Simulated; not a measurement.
Consider Cl vacancy in CsCl (Pm-3m), charge state +1. The step: a nearby Cl atom hops onto the vacant site; the atom moves 3.81 Å along (0.00, 0.00, 0.91) of the unit cell; the sites at both ends of the hop are each surrounded by 8 Cs. DFT values are from the program (plane-wave PAW, 420 eV unless said) in a cell of 54 host sites, spin-restricted, static, with no finite-size correction. The charge state is imposed; whether it is stable for some Fermi level was not computed. Forms of the defect that were not tried may lie lower. For the PBE band: the saddle point's order was not checked, and it lies on a symmetry element of the cell, where a band can be held.

```
Level                                                              Forward barrier (eV)  Cost of the band or of the saddle's single point
-----------------------------------------------------------------  --------------------  ------------------------------------------------
CHGNet universal potential (has no charge state), its own band                     0.31                                                 -
PBE, the Γ point alone, band relaxed                                               0.27                      very roughly 14 core-minutes
PBE, a 2×2×2 k-point mesh shifted by half a step, same geometries                  0.28                            roughly 4 core-minutes
```

The program is a quantum-chemistry and plane-wave code.
